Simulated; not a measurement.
GaP under load (space group R3m), PBEsol with spin-orbit coupling, rigid bands. Condition of this run: uniaxial stress along [111] of -1 GPa (compression positive) (the target of the relaxation). Band gap 1.41 eV, N_c = 4.12e19 cm⁻³ and N_v = 1.39e19 cm⁻³ at 300 K, conductivity masses of 0.346 mₑ (electrons) and 0.460 mₑ (holes). Take k_BT = 0.02585 eV.

Question: What built-in voltage has an abrupt junction with N_A = 1e17 and N_D = 1e18 cm⁻³, all dopants ionised?

Answer: V_bi = E_g/e − (k_BT/e) ln(N_c N_v/(N_A N_D)) = 1.41 − 0.02585 × 8.65 = 1.19 V, for the computed gap.

Question: A film of it is 5 nm thick. Estimate the confinement energies in an infinite well.

Answer: ħ²π²/(2m t²) = 0.376 eV·nm²/(m/mₑ × t²) gives 43.5 meV for electrons and 32.7 meV for holes, so the gap would widen to about 1.49 eV. Finite barriers and nonparabolic bands lower this, and with several valleys or bands the heaviest mass along the normal sets the lowest level, not this average.

Question: What thermal injection velocity √(2k_BT/πm) limits a ballistic channel?

Answer: 9.15e6 cm/s for electrons and 7.93e6 cm/s for holes, a ratio of √(m_h/m_e) = 1.15, for dilute carriers.

Rigid bands with the computed gap; masses take one relaxation time for all states.
